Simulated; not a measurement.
**PBE against r2SCAN: Ba, x(Be) = 0.5, 4 atoms, Fd-3m**

Start from Ba in the bcc (W type) structure (space group Im-3m, No. 229; a = 5.0200 Å).

(Cell as relaxed with PBE.)

Levels (PAW): PBE (420 eV, no spin-orbit coupling); r2SCAN (500 eV, spin-orbit coupling left out).

Each level relaxes its own structure.

```
base                      PBE    r2SCAN
-------------------  --------  --------
volume per atom      63.25 Å³  65.11 Å³
lattice parameter a   5.020 Å   5.069 Å
band gap                 zero      zero
```

Perturbation: a fraction x = 0.5 of the Ba sites is given to Be, ordered in a cell of 4 atoms (starting symmetry Fd-3m) and fully relaxed.

```tsv
quantity	PBE	r2SCAN
band gap	zero	___
volume per atom	25.85 Å³	___
mixing energy (to 0.01 eV only: unlike meshes or grids) (against an end that may be hypothetical)	+0.64 eV/atom	___
```

### Question
Given the PBE results, estimate those of r2SCAN.

### Answer

- band gap, r2SCAN: 0.14 eV
- volume per atom, r2SCAN: 26.06 Å³
- mixing energy (to 0.01 eV only: unlike meshes or grids) (against an end that may be hypothetical), r2SCAN: +0.59 eV/atom

They disagree on the band gap; PBE's volume per atom lies 0.21 Å³ below r2SCAN's (0.8 %); PBE's mixing energy lies 0.055 eV/atom above r2SCAN's. Neither level is exact; r2SCAN is the comparison here, not a measurement.

These are small ordered cells, not random alloys; other orderings at the same x differ. No phonon test of stability was made. This is not the structure that Be has at room temperature and ambient pressure.
